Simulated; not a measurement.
Abridged output:

```
Pseudopotential: P, paw, valence charge 5
Pseudopotential: As, paw, valence charge 15
Pseudopotential: In, paw, valence charge 13
Crystal: 8 atoms, lattice volume = 216.684 Å³
Basis set: ecut = 500 eV, 5469 PW (Γ), exchange–correlation on 128×256×180 points (64 copies of the dense FFT grid, shifted against one another)
Bands: 54, of which v1, the nominal top of the filled ones, is band 46 counted from 1 (45 counted from 0)
Symmetry: 4 space group operations
k-points: 60 of 192 (time reversal used)
Functional: x = r2scan, c = r2scan; τ floored in thin density (d = 2e-4 eV/Å³)
SCF iter   1: F=—  HF=-33697.781273 eV  |F-HF|=—  |Δ(HF+E_count)|=         —  Δρ=6.29e-3  dr2=6.55e-2  dr2_τ=3.57e-2  ethr=1.77e-3  ⟨swp⟩=7.8  Hψ=14180  notcnv=0  defer=2
SCF iter   2: F=—  HF=-33697.804948 eV  |F-HF|=—  |Δ(HF+E_count)|=   2.37e-2  Δρ=2.50e-3  dr2=8.95e-3  dr2_τ=3.86e-4  ethr=7.12e-5  ⟨swp⟩=2.6  Hψ=6927  notcnv=0  defer=178
SCF 1 converged in 9 iterations: F = -33697.805740 eV  dr2 = 3.12e-10
SCF converged after 9 iterations
Free energy (F): -33697.805740 eV
Internal energy: -33697.805659 eV  (E = F + TS)
E sigma→0 (E₀):  -33697.805700 eV
Entropy (-TS):   -0.000082 eV (-0.010 meV/atom)
Fermi energy:    7.232220 eV
--- Forces (eV/Å), atoms counted from 1 ---
  atom   1  P      0.00000000     0.00120893     0.00208708
  atom   2  P      0.00000000    -0.00120893     0.00208708
  atom   3  As     0.00000000    -0.00420557    -0.00390599
  atom   4  As     0.00000000     0.00420557    -0.00390599
  atom   5  In     0.00000000    -0.00254062    -0.00153406
  atom   6  In     0.00000000     0.00254062    -0.00153406
  atom   7  In    -0.00000000    -0.00073977     0.00335449
  atom   8  In    -0.00000000     0.00073977     0.00335449
--- Stress (GPa, compression-positive) ---
       -0.008401      -0.000000      -0.000000
       -0.000000      -0.000539      -0.000000
       -0.000000      -0.000000      -0.014088
  P = ⅓ Tr σ = -0.0077 GPa (-0.077 kbar)
```

What was computed, and what are the main results?

In2AsP, 8 atoms in the cell, with r2SCAN, no spin-orbit coupling. The last SCF converged to F = -33697.805740 eV, or -4212.2257 eV per atom, at a pressure of -0.01 GPa. The total energy compares only with runs of the same code, potentials and settings.

These are small ordered cells, not random alloys; other orderings at the same x differ. Stability against distortions was not tested. The cell was made from InP by this change: x(As) = 0.5, 8 atoms, Pmn2_1.
